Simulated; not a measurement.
Base system: WSe₂ in the 2H-MoS2 type structure (space group P6_3/mmc, No. 194; a = 3.2305 Å, c = 12.4113 Å; layered, stacked along the Cartesian z axis).

The other end (x = 1) is MoSe2 (space group P6_3/mmc, No. 194; layered, stacked along the Cartesian z axis): 18.57 Å³/atom, gap 0.54 eV.

All numbers come from PBEsol-D3(BJ) (plane waves to 420 eV, PAW, no SOC).

Base values:

The band gap is 0.67 eV.

Perturbation: Mo replaces 25.0 % of the W, ordered in a cell of 12 atoms (starting symmetry P-6m2) and fully relaxed.

Tabulated Pauling electronegativity and covalent radius: W 2.36, 1.62 Å; Mo 2.16, 1.54 Å.

Starting cell:

```
CELL_PARAMETERS angstrom
     -1.61433    -2.79610     0.00000
     -1.61433     2.79610     0.00000
      0.00000     0.00000   -24.80843
ATOMIC_POSITIONS crystal
  W  0.66667 0.33333 0.87500
  W  0.66667 0.33333 0.37500
  Mo 0.33333 0.66667 0.62500
  W  0.33333 0.66667 0.12500
  Se 0.66667 0.33333 0.69272
  Se 0.66667 0.33333 0.19272
  Se 0.33333 0.66667 0.94272
  Se 0.33333 0.66667 0.44272
  Se 0.33333 0.66667 0.80728
  Se 0.33333 0.66667 0.30728
  Se 0.66667 0.33333 0.55728
  Se 0.66667 0.33333 0.05728
```

**Question.** Estimate the effect on the deviation of the volume from the linear and band gap.

**Answer.** The deviation of the volume from the linear (Vegard-type) interpolation is 0.0 %; the band gap drops by 0.055 eV to 0.62 eV.

These are small ordered cells, not random alloys; other orderings at the same x differ. Spin-orbit coupling, missing from the scalar runs, can matter with W. Whether these cells are dynamically stable was not tested.

The program is an electronic-structure code.
